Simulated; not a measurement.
Defect: interstitial O in fcc Ag, neutral cell. The step: one O atom jumps by itself; the atom moves 1.80 Å along (0.25, 0.25, -0.25) of the unit cell; the moving atom starts with neighbours 6 Ag at 2.27 Å and ends with 4 Ag at 2.11 Å. DFT values are from the program (plane-wave PAW, 420 eV unless said) in a cell of 32 host sites, spin-restricted, static, with no finite-size correction. Sites that were not tried may lie lower. For the PBE band: the saddle point's order was not checked, and it lies on a symmetry element of the cell, where a band can be held.

```tsv
Level	Forward barrier (eV)	Cost of the band or of the saddle's single point
CHGNet universal potential (has no charge state), its own band	0.58	-
PBE, a 3×3×3 k-point mesh shifted by half a step, band relaxed	0.32	very roughly 70 core-minutes
PBE, a 4×4×4 k-point mesh shifted by half a step, same geometries	0.36	about 10 core-minutes (a rough figure)
r2SCAN at 500 eV, a 3×3×3 k-point mesh shifted by half a step, same geometries	(withheld)	very roughly 9 core-minutes
```

### Question
What belongs in the gaps?

### Answer

- r2SCAN at 500 eV, a 3×3×3 k-point mesh shifted by half a step, same geometries, Forward barrier (eV): 0.34

The program is a code for electronic structure.
